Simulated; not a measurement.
Start of a relaxation of rock-salt TaN (0 0 1) on zinc-blende InP (0 0 1) (film strained to the substrate, faces as cut), prepared with a machine-learned potential:

```
CELL_PARAMETERS angstrom
      4.21436     0.00000    -0.04501
      0.00000     4.21436    -0.00110
      0.01980    -0.35917    32.24135
ATOMIC_POSITIONS crystal
  In 0.97029 0.00865 0.14142
  In 0.44332 0.51756 0.04895
  In 0.97835 0.02425 0.32516
  In 0.47464 0.51843 0.23297
  In 0.09677 0.03384 0.50722
  In 0.48270 0.52949 0.41643
  P  0.95192 0.50574 0.09444
  P  0.97758 0.52067 0.27907
  P  0.47242 0.01439 0.18675
  P  0.98951 0.52933 0.46380
  P  0.48159 0.02615 0.37128
  N  0.28123 0.13144 0.66039
  N  0.78136 0.63151 0.66035
  N  0.77718 0.13059 0.60184
  N  0.27908 0.62840 0.60125
  N  0.26979 0.17330 0.80755
  N  0.76935 0.67334 0.80738
  N  0.75995 0.17260 0.74945
  N  0.25961 0.67250 0.74932
  N  0.25274 0.14307 0.95539
  N  0.75575 0.64540 0.95521
  N  0.74885 0.14383 0.89648
  N  0.24918 0.64328 0.89657
  Ta 0.78383 0.13112 0.67242
  Ta 0.28379 0.63091 0.67222
  Ta 0.27700 0.12881 0.59037
  Ta 0.77750 0.62977 0.59053
  Ta 0.77401 0.17597 0.82096
  Ta 0.27361 0.67591 0.82100
  Ta 0.25578 0.17412 0.73588
  Ta 0.75547 0.67385 0.73587
  Ta 0.75471 0.14548 0.96638
  Ta 0.25598 0.64488 0.96656
  Ta 0.24637 0.14192 0.88457
  Ta 0.74629 0.64201 0.88453
```

These are PBE (plane waves to 420 eV, PAW) values and carry that method's errors. Spin–orbit coupling is left out; the runs are not spin-polarised. Its k-point mesh 7×7×1, Fermi–Dirac width 0.05 eV.

Held fixed: cell quantities a, b, gamma; free forces relaxed under 0.04 eV/Å.

What does it relax into, and how much energy is released?

The energy falls by 1.895 eV, and the end has space group P1.

```
CELL_PARAMETERS angstrom
      4.21333    -0.00042     0.10318
     -0.00018     4.21428     0.02507
      1.15816    -0.15887    32.67766
ATOMIC_POSITIONS crystal
  In 0.06486 0.10720 0.14154
  In 0.61569 0.60799 0.04938
  In 0.97634 0.10544 0.32422
  In 0.52041 0.60606 0.23298
  In 0.88685 0.10579 0.50775
  In 0.43203 0.60410 0.41564
  P  0.09131 0.60758 0.09604
  P  0.99894 0.60580 0.27859
  P  0.54337 0.10651 0.18729
  P  0.91099 0.60501 0.46110
  P  0.45496 0.10460 0.36987
  N  0.32037 0.11108 0.64747
  N  0.82079 0.61197 0.64641
  N  0.84337 0.11273 0.59891
  N  0.35035 0.61130 0.58367
  N  0.24585 0.10993 0.80416
  N  0.74549 0.60996 0.80505
  N  0.77060 0.11032 0.75203
  N  0.27008 0.61033 0.75306
  N  0.16347 0.10852 0.97361
  N  0.67344 0.60856 0.95819
  N  0.69502 0.10888 0.90966
  N  0.19574 0.60885 0.91071
  Ta 0.81218 0.11172 0.66489
  Ta 0.31279 0.61166 0.66396
  Ta 0.35180 0.11249 0.58033
  Ta 0.85210 0.61271 0.58004
  Ta 0.73786 0.10978 0.82100
  Ta 0.23788 0.60978 0.82120
  Ta 0.27792 0.11042 0.73635
  Ta 0.77815 0.61049 0.73571
  Ta 0.66403 0.10843 0.97681
  Ta 0.16433 0.60841 0.97702
  Ta 0.20372 0.10900 0.89310
  Ta 0.70441 0.60908 0.89220
```
